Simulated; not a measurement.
## A computed series for SiC: response to strain

Consider SiC (space group P6_3mc, No. 186).

```
CELL_PARAMETERS angstrom
      3.09412     0.00000     0.00000
     -1.54706     2.67959     0.00000
      0.00000     0.00000    10.12917
ATOMIC_POSITIONS crystal
  Si 0.00000 0.00000 0.00031
  Si 0.00000 0.00000 0.50031
  Si 0.66667 0.33333 0.75025
  Si 0.33333 0.66667 0.25025
  C  0.00000 0.00000 0.81285
  C  0.00000 0.00000 0.31285
  C  0.66667 0.33333 0.56221
  C  0.33333 0.66667 0.06221
```

Cartesian axes are those of the cell as printed.

Strains are applied to the cell and any free atomic positions relax; under biaxial strain the out-of-plane vector relaxes too; under stress the whole cell relaxes.

Levels (PAW, earlier PAW set): PBE (420 eV, no SOC); r2SCAN (500 eV, no spin-orbit coupling).

The base cell above is that of PBE; each level relaxes its own structures.

| case | smallest direct gap, PBE | smallest direct gap, r2SCAN |
|---|---|---|
| biaxial strain −1.66 %, plane normal [001], relaxed out of plane | 3.28 eV | ? |
| biaxial strain −1.54 %, plane normal [001], relaxed out of plane | 3.28 eV | ? |
| biaxial strain −0.90 %, plane normal [001], relaxed out of plane | 3.31 eV | ? |
| uniaxial strain ε_zz = −1.73 % | 3.40 eV | 3.84 eV |
| uniaxial stress, 5 GPa compression along z | 3.38 eV | 3.81 eV |
| strain tensor (xx, yy, zz, yz, xz, xy) = (+0.37, −0.58, +1.66, −0.30, −2.12, +1.21) % | 3.04 eV | 3.46 eV |
| uniaxial stress, 0.5 GPa tension along x | 3.34 eV | ? |
| tensor shear ε_xz = +1.93 % | 3.26 eV | 3.70 eV |

**Question.** What belongs in the blanks?

**Answer.** 
- biaxial strain −1.66 %, plane normal [001], relaxed out of plane, smallest direct gap, r2SCAN: 3.72 eV
- biaxial strain −1.54 %, plane normal [001], relaxed out of plane, smallest direct gap, r2SCAN: 3.72 eV
- biaxial strain −0.90 %, plane normal [001], relaxed out of plane, smallest direct gap, r2SCAN: 3.75 eV
- uniaxial stress, 0.5 GPa tension along x, smallest direct gap, r2SCAN: 3.77 eV

PBE lies below r2SCAN in every row, by 0.42 eV to 0.44 eV. They put the cases in the same order.

Stability under load was not tested beyond the relaxation.
